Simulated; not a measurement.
Start of a relaxation of MgB2 (0 0 1) on 6H silicon carbide (0 0 1) (film strained to the substrate, faces as cut), prepared with a machine-learned potential:

```
CELL_PARAMETERS angstrom
      3.09496     0.00000    -0.05550
      1.54748     2.68031     0.06910
     -1.06562     1.51118    23.98153
ATOMIC_POSITIONS crystal
  Si 0.96939 0.06191 0.16538
  Si 0.24866 0.78319 0.48301
  Si 0.73014 0.62649 0.27111
  Si 0.68845 0.03034 0.58905
  Si 0.54189 0.83058 0.06084
  Si 0.48724 0.20081 0.37702
  C  0.03880 0.98443 0.24418
  C  0.32584 0.71860 0.56202
  C  0.79629 0.55773 0.35032
  C  0.17604 0.51957 0.03251
  C  0.61040 0.75316 0.13776
  C  0.55741 0.13988 0.45614
  Mg 0.36471 0.38050 0.74931
  B  0.62671 0.78553 0.67518
  B  0.95552 0.11491 0.67537
  Mg 0.52761 0.19394 0.89500
  B  0.77888 0.61964 0.82234
  B  0.11276 0.95507 0.82225
  B  0.95251 0.41747 0.97109
  B  0.28102 0.74853 0.97095
```

Method: PBE (plane waves to 420 eV, PAW). No spin–orbit coupling; the runs are not spin-polarised. Its k-point mesh 12×12×1, Fermi–Dirac width 0.05 eV.

Held fixed: cell quantities a, b, gamma; free forces relaxed under 0.04 eV/Å.

Question: What does it relax into, and how much energy is released?

Answer: The energy falls by 0.305 eV, and the end has space group Cm.

```
CELL_PARAMETERS angstrom
      3.09543    -0.00190    -0.01200
      1.54816     2.67759     0.13134
     -0.72984     1.87260    23.97127
ATOMIC_POSITIONS crystal
  Si 0.94433 0.07826 0.16500
  Si 0.21251 0.70912 0.48354
  Si 0.70048 0.62177 0.27125
  Si 0.63606 0.91907 0.59038
  Si 0.52835 0.87490 0.05869
  Si 0.45645 0.16553 0.37729
  C  0.01129 0.98614 0.24449
  C  0.27953 0.61723 0.56298
  C  0.76722 0.52993 0.35047
  C  0.16974 0.56880 0.03240
  C  0.58796 0.77588 0.13798
  C  0.52313 0.07379 0.45652
  Mg 0.43197 0.39726 0.74905
  B  0.70531 0.81485 0.67694
  B  0.03803 0.14633 0.67759
  Mg 0.55562 0.22911 0.89503
  B  0.82584 0.64275 0.82323
  B  0.16210 0.98062 0.82251
  B  0.95842 0.48674 0.96773
  B  0.27593 0.80422 0.96774
```
